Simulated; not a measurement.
## InSe: pressure series

Base system: InSe in the beta-GaS type structure (space group P6_3/mmc, No. 194; layered, stacked along the Cartesian z axis).

```cif
data_In4Se4
_chemical_formula_sum 'In4 Se4'
_space_group_name_H-M_alt 'P 1'
_space_group_IT_number 1
_cell_length_a 4.03209
_cell_length_b 4.03209
_cell_length_c 16.76410
_cell_angle_alpha 90.000
_cell_angle_beta 90.000
_cell_angle_gamma 120.000
loop_
_space_group_symop_operation_xyz
  'x, y, z'
loop_
_atom_site_label
_atom_site_type_symbol
_atom_site_fract_x
_atom_site_fract_y
_atom_site_fract_z
_atom_site_occupancy
In1 In 0.33333 0.66667 0.66668 1
In2 In 0.66667 0.33333 0.16668 1
In3 In 0.66667 0.33333 0.33332 1
In4 In 0.33333 0.66667 0.83332 1
Se1 Se 0.33333 0.66667 0.08992 1
Se2 Se 0.66667 0.33333 0.58992 1
Se3 Se 0.66667 0.33333 0.91008 1
Se4 Se 0.33333 0.66667 0.41008 1
```

Cell and atoms are relaxed at each pressure.

Calculations: Kohn–Sham DFT with the PBE-D3(BJ) functional, run with PAW and 420 eV plane waves, no spin-orbit coupling.

Candidates:
(a) pressure 45 GPa
(b) pressure −1 GPa
(c) pressure 9 GPa
(d) pressure 60 GPa

For the base:

The c/a ratio is 4.158.

Q: Order them by c/a ratio, lowest first.

A: (c) pressure 9 GPa (4.156), (b) pressure −1 GPa (4.260), (a) pressure 45 GPa (6.269), (d) pressure 60 GPa (6.308)

The mesh was chosen for an insulator and is coarse for the gapless case. From pressure 45 GPa on, the axis ratios lie over 15 % from the base's, so the cell there is far from its starting form. Load acts through the strain it causes; cell and atoms are relaxed under it. Whether these cells are dynamically stable was not tested. Competing high-pressure phases were not computed. The final runs are not spin-polarised.
